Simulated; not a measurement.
A structure of Ru 3C slid on a slip plane (in a parent form that need not be the stable one) off equilibrium:

```xyz
9
Lattice="2.6953 0.0000 0.0000 -1.3477 2.3342 0.0000 1.0781 0.0000 19.8066" Properties=species:S:1:pos:R:3 pbc="T T T"
Ru     0.0000     0.0000     0.0000
Ru     0.0000     1.5562     2.2007
Ru     0.0000     3.1123     4.4015
Ru     0.0000     0.0000     6.6022
Ru     0.0000     1.5562     8.8029
Ru     0.0000     3.1123    11.0037
Ru     0.0000     0.0000    13.2044
Ru     0.0000     1.5562    15.4052
Ru     0.0000     3.1123    17.6059
```

Method: PBE (plane waves to 420 eV, PAW). Spin–orbit coupling is left out; the runs are not spin-polarised. Its k-point mesh 27×27×5, Fermi–Dirac width 0.1 eV.

**Question.** What forces act on the atoms (eV/Å, in the order given)?

**Answer.** 
```json
[
 {"atom": "Ru1", "Fx": "-0.161", "Fy": "-0.944", "Fz": "1.644"},
 {"atom": "Ru2", "Fx": "-0.110", "Fy": "-0.102", "Fz": "-0.240"},
 {"atom": "Ru3", "Fx": "0.012", "Fy": "0.027", "Fz": "0.043"},
 {"atom": "Ru4", "Fx": "0.004", "Fy": "0.007", "Fz": "0.015"},
 {"atom": "Ru5", "Fx": "0.000", "Fy": "0.000", "Fz": "0.000"},
 {"atom": "Ru6", "Fx": "-0.004", "Fy": "-0.007", "Fz": "-0.015"},
 {"atom": "Ru7", "Fx": "-0.012", "Fy": "-0.027", "Fz": "-0.043"},
 {"atom": "Ru8", "Fx": "0.110", "Fy": "0.102", "Fz": "0.240"},
 {"atom": "Ru9", "Fx": "0.161", "Fy": "0.944", "Fz": "-1.644"}
]
```
